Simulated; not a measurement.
Consider TiTe₂ in the CdI2 type structure (space group P-3m1, No. 164; a = 3.6188 Å, c = 6.2255 Å; layered, stacked along the Cartesian z axis; relaxed with 0.1 eV smearing). Axes: x lies along a and z along c of the hexagonal cell.

Structures relaxed with PBEsol-D3(BJ) (plane waves to 420 eV, PAW, no SOC), earlier PAW set.

Base:

Simulated powder pattern, Cu Kα, λ = 1.54184 Å (kinematic, ideal powder, no thermal factors, no anomalous dispersion; the 10 strongest lines at most, above 2 %, up to 2θ = 90°):

| 2θ (°) | I/Imax (%) | hkl |
|---|---|---|
| 28.48 | 7.8 | (100) |
| 28.68 | 15 | (002) |
| 31.97 | 100 | (011) |
| 40.86 | 33 | (102) |
| 50.44 | 24 | (110) |
| 52.92 | 17 | (013) |
| 59.05 | 12 | (112) |
| 60.97 | 15 | (201) |
| 81.59 | 7.3 | (114) |
| 82.98 | 13 | (121) |

It is then changed as follows: uniaxial stress, 5 GPa compression along z, with the cell and atoms free to relax against it.

**Question.** Predict the new powder pattern.

**Answer.** 
Simulated powder pattern, Cu Kα, λ = 1.54184 Å (kinematic, ideal powder, no thermal factors, no anomalous dispersion; the 10 strongest lines at most, above 2 %, up to 2θ = 90°):

```csv
2θ (°),I/Imax (%),hkl
28.05,8.1,(100)
30.25,13,(002)
31.95,100,(011)
41.72,32,(102)
49.63,25,(110)
54.81,14,(013)
59.23,11,(112)
60.25,16,(201)
66.79,7.5,(022)
81.72,13,(121)
```

The indices refer to the base's conventional cell; one index is shown for lines that coincide.

Load acts through the strain it causes; cell and atoms are relaxed under it. Stability under load was not tested beyond the relaxation. The final runs are not spin-polarised.

The program is a quantum-chemistry and plane-wave code.
